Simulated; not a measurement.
## H on the 1x1 (100) surface of rock-salt TiC (cut with top plane C + Ti), one in a 1x1 cell, started at the site 'top Ti'

Host crystal: rock-salt TiC, a metal or without a clear band gap (PBE).

All values below come from PBE (plane waves to 420 eV, PAW).

Set-up: 9 atoms, 6.6 Å thick at the start under the adsorbate (thin: gaps and levels are the slab's own); mesh 10x10x1; 0.1 eV smearing; dipole correction on; 4 atoms held, the rest relaxed; held to the start's symmetry, so lower structures may exist; no spin, no spin-orbit, no U, no dispersion correction. At the end it is bonded to Ti. In PBE this state lies 1.92 eV over the lowest of the starts that converged ('bridge C-Ti (span 2.2 Å)').

```yaml
adsorption energy against ½ H2(g): 1.78 eV
work_function_of_the_top_face: 7.13 eV
change_of_the_work_function: 2.68 eV
change_of_the_step_from_the_bottom_to_the_top_vacuum_level_against_the_clean_slab: 2.71 eV
energy_released_by_relaxation: 0.092 eV
height of the binding atom over the mean of the host atoms within 0.3 Å of the top one: 1.780 Å
nearest_host_atoms_of_the_binding_atom: Ti at 1.80 Å, C at 2.79 Å, C at 3.96 Å
largest_move_of_a_host_atom: 0.08 Å
cost: very roughly 50 core-seconds
```

A negative adsorption energy means that the adsorbate is more stable on the surface than in its reference.
